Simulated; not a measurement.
wurtzite AlN, (10-10) cell, strained to AlN +1.0% (held in plane at the lattice of AlN strained by +1 %): strain +1.00 and +1.00 % in plane, -0.59 % along the normal after relaxing.

```xyz
8
Lattice="3.1615 0.0000 0.0000 0.0000 5.0683 0.0000 0.0000 0.0000 5.3896" Properties=species:S:1:pos:R:3 pbc="T T T"
Al     0.0000    -0.0104     0.0022
N      0.0000     1.9161     0.0082
Al     1.5808     2.5237     0.8961
N      1.5808     4.4503     0.8901
Al     1.5808    -0.0104     2.6970
N      1.5808     1.9161     2.7030
Al     0.0000     2.5237     3.5908
N      0.0000     4.4503     3.5849
```

Levels used, each named beside its values: PBE (plane waves to 420 eV, PAW); r2SCAN (plane waves to 500 eV, PAW); PBE with spin-orbit coupling (plane waves to 420 eV, PAW); HSE06 (plane waves to 420 eV, PAW); HSE06 with spin-orbit coupling (plane waves to 420 eV, PAW). Geometries and values that name no level are of the first. Values not marked SOC have no spin–orbit coupling; PBE gaps are too small against experiment. Its k-point mesh 10×6×6, Fermi–Dirac width 0.01 eV. HSE06 ran on meshes of its own (6×4×4, 5×4×3); its edges and gaps are taken over the mesh and over extra points off it, mostly where PBE has its edges.

All levels ran on one geometry.

| level | mesh | gap (eV) | valence edge over the mean potential (eV) | conduction edge (eV) |
|---|---|---|---|---|
| PBE | 10×6×6 | 3.95 | 3.50 | 7.45 |
| r2SCAN | 10×6×6 | 4.58 | 3.24 | 7.82 |
| HSE06 | 6×4×4 | … | … | … |
| PBE+SOC | 10×6×6 | 3.95 | 3.50 | 7.45 |
| HSE06+SOC | 5×4×3 | … | … | … |

### Question
What belongs in the gaps?

### Answer

- HSE06, gap (eV): 5.28
- HSE06, valence edge over the mean potential (eV): 2.59
- HSE06, conduction edge (eV): 7.87
- HSE06+SOC, gap (eV): 5.28
- HSE06+SOC, valence edge over the mean potential (eV): 2.59
- HSE06+SOC, conduction edge (eV): 7.87
